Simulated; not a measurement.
## Element substitutions in PbI2

Consider PbI₂ in the CdI2 type structure (space group P-3m1, No. 164).

```
CELL_PARAMETERS angstrom
      4.55930     0.00000     0.00000
     -2.27965     3.94847     0.00000
      0.00000     0.00000     6.97268
ATOMIC_POSITIONS crystal
  Pb 0.00000 0.00000 0.00000
  I  0.33333 0.66667 0.27092
  I  0.66667 0.33333 0.72908
```

Each row replaces one element on all its sites; cell and atoms are relaxed.

All numbers come from plane-wave PAW DFT at the PBE-D3(BJ) level (unnamed code 420 eV), scalar-relativistic without spin-orbit coupling, earlier PAW set.

Only one of these keeps a band gap. Which?
A. Pb → Cu
B. I → Rh
C. Pb → Os

C, Pb → Os. Computed: Pb → Cu: zero; Pb → Os: 0.88 eV; I → Rh: zero

With I, Os and Pb present, leaving out spin-orbit coupling can change the band edges. Whether these cells are dynamically stable was not tested. As relaxed here, CuI2, OsI2 and Rh2Pb are hypothetical phases, not in the database extracts checked. The final runs are not spin-polarised. An odd electron count without spin: CuI2. Rh2Pb changed shape or symmetry markedly on relaxing and may have left the parent's structure type. Rh2Pb has a high density of states at the Fermi level and may be magnetic at this level.
